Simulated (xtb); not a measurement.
xtb 6.7.1, GFN2-xTB: Zr(Cl)2(OH)(Cp) ([OH][Zr+]([Cl])[Cl].c1cc[cH-]c1), 15 atoms. The geometry is a generated start, not checked to be a minimum at this level.

run flags: --grad
method: GFN2-xTB
--acc: 1 (default)
--etemp (K): 300 (default)
basis functions: 60
valence electrons: 50

```xyz
15

Zr     0.5477     1.0809    -0.3131
Cl     0.0358     2.9508     0.9139
Cl     2.8337     1.2157    -0.1623
O      0.1301     1.4758    -2.0691
H     -0.3235     1.1471    -2.8523
C      0.1386    -0.4891     1.5232
C      0.8005    -1.2229     0.5090
C     -0.0538    -1.2817    -0.6214
C     -1.2532    -0.5942    -0.2983
C     -1.1333    -0.1072     1.0277
H      0.4846    -0.3628     2.5444
H      1.7450    -1.7457     0.6157
H      0.1221    -1.8701    -1.5158
H     -2.1535    -0.5666    -0.9027
H     -1.9208     0.3701     1.6009
```

Charge 0 and multiplicity 1 are set for this test and not shown to be the ground state.

One run each on 1 thread. Values of broydamp tried: 0.02, 0.05, 0.1, 0.2, 0.4 (default), 0.6, 0.8, 1.

**Question.** How does the count of SCC iterations change with broydamp, and where is it least?

**Answer.** Fewest SCC iterations, within one of each other: 0.4 (default) with 15, 0.6 with 15, 0.8 with 15, 1 with 16. The count rises to 26 at 0.02. All converge to one solution.

```json
[
 {"broydamp": "0.02", "SCC iterations": "26", "end": "same solution"},
 {"broydamp": "0.05", "SCC iterations": "22", "end": "same solution"},
 {"broydamp": "0.1", "SCC iterations": "19", "end": "same solution"},
 {"broydamp": "0.2", "SCC iterations": "17", "end": "same solution"},
 {"broydamp": "0.4 (default)", "SCC iterations": "15", "end": "same solution"},
 {"broydamp": "0.6", "SCC iterations": "15", "end": "same solution"},
 {"broydamp": "0.8", "SCC iterations": "15", "end": "same solution"},
 {"broydamp": "1", "SCC iterations": "16", "end": "same solution"}
]
```
